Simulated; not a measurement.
Take Zn in the hcp (Mg type) structure (space group P6_3/mmc, No. 194; relaxed with 0.1 eV Fermi-Dirac smearing on a 25×25×13 k-mesh) as the base.

```xyz
2
Lattice="2.6129 0.0000 0.0000 -1.3065 2.2629 0.0000 0.0000 0.0000 4.7815" Properties=species:S:1:pos:R:3 pbc="T T T"
Zn     1.3065     0.7543     3.5861
Zn     0.0000     1.5086     1.1954
```

Cartesian axes are those of the cell as printed.

Level of theory: PBEsol, spin-orbit coupling left out.

Before the change:

```
Item                               Result
-----------------------------  ----------
Shortest interatomic distance  4.938 bohr
Pressure                          0.0 GPa
```

It is then changed as follows: uniaxial strain ε_zz = −1.50 %, all other strain components held at zero; the atoms relax in the strained cell.

Q: Predict the new energy relative to the base.

A: The energy goes up by 1.0 meV/atom.

Q: Predict the new pressure.

A: The pressure (mean of the normal stresses, compression positive) goes from zero to 1.1 GPa.

The c axis of Zn is sensitive to the k-mesh and smearing: with 20×20×10 and 0.05 eV it relaxes to 4.66 Å instead of 4.78 Å, a larger shift than the strain applied here. The small energy change therefore holds for the stated settings only.

Whether these cells are dynamically stable was not tested.
